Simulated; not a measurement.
## ZnSnP2: pressure series

The parent structure is ZnSnP2 in the chalcopyrite structure (space group I-42d, No. 122; a = 5.651 Å, c = 11.327 Å).

Cell and atoms are relaxed at each pressure.

The values are results of Kohn–Sham DFT with the r2SCAN functional, run with PAW and 500 eV plane waves, no spin-orbit coupling, earlier PAW set, not measurements.

| P (GPa) | V (Å³/atom) |
|---|---|
| -2.00 | 23.277 |
| -1.00 | 22.929 |
| 1.80 | 22.089 |
| 4.20 | 21.484 |
| 8.99 | 20.490 |
| 17.99 | 19.103 |
| 45.00 | 16.600 |
| 60.00 | 15.698 |

Task: Fit a third-order Birch–Murnaghan equation of state.

Result: Least squares on P(V) = (3B₀/2)[(V₀/V)^(7/3) − (V₀/V)^(5/3)]·[1 + (3/4)(B₀′ − 4)((V₀/V)^(2/3) − 1)] gives V₀ = 22.61 Å³/atom, B₀ = 74 GPa and B₀′ = 4.3.

Load acts through the strain it causes; cell and atoms are relaxed under it. No phonon test of stability was made. No other phases were tried under pressure.
